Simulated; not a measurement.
# Carrier properties of CsPbBr$_{3}$ under load (space group R-3m)

Given:

```
CELL_PARAMETERS angstrom
      5.90744     0.23955     0.23955
      0.23955     5.90744     0.23955
      0.23955     0.23955     5.90744
ATOMIC_POSITIONS crystal
  Cs 0.00000 0.00000 0.00000
  Pb 0.50000 0.50000 0.50000
  Br 0.50000 0.50000 0.00000
  Br 0.00000 0.50000 0.50000
  Br 0.50000 0.00000 0.50000
```

These are PBEsol with spin-orbit coupling, rigid bands (plane waves, PAW) values and carry that method's errors. Condition of this run: uniaxial stress along [111] of -1 GPa (compression positive) (the target of the relaxation). Geometry: cell and atoms relaxed with PBEsol, then loaded as said. This is the cubic perovskite with untilted octahedra, stretched along [111]; at room temperature CsPbBr$_{3}$ is orthorhombic, with tilted octahedra and a wider gap.

```json
{
 "band_gap": "0.31 eV",
 "electron conductivity mass (300 K, dilute)": "0.101 mₑ",
 "hole conductivity mass (300 K, dilute)": "0.100 mₑ",
 "effective density of states N_c (300 K)": "6.6e17 cm⁻³",
 "effective density of states N_v (300 K)": "6.3e17 cm⁻³",
 "density_of_states_mass_electrons": "0.088 mₑ",
 "density_of_states_mass_holes": "0.086 mₑ",
 "Seebeck coefficient, n-type 1e19 cm⁻³, 300 K": "-71 μV/K",
 "Seebeck coefficient, p-type 1e19 cm⁻³, 300 K": "70 μV/K",
 "best p-type power factor at 300 K for τ = 10 fs (best axis; densities from 1e16 to 1e21 cm⁻³ tried, whether or not they can be reached)": "3.2 μW/(cm·K²) at 3e20 cm⁻³"
}
```

Rigid bands; masses and Seebeck coefficients take one relaxation time τ for all states and one kind of carrier; polarons and phonon drag are left out.
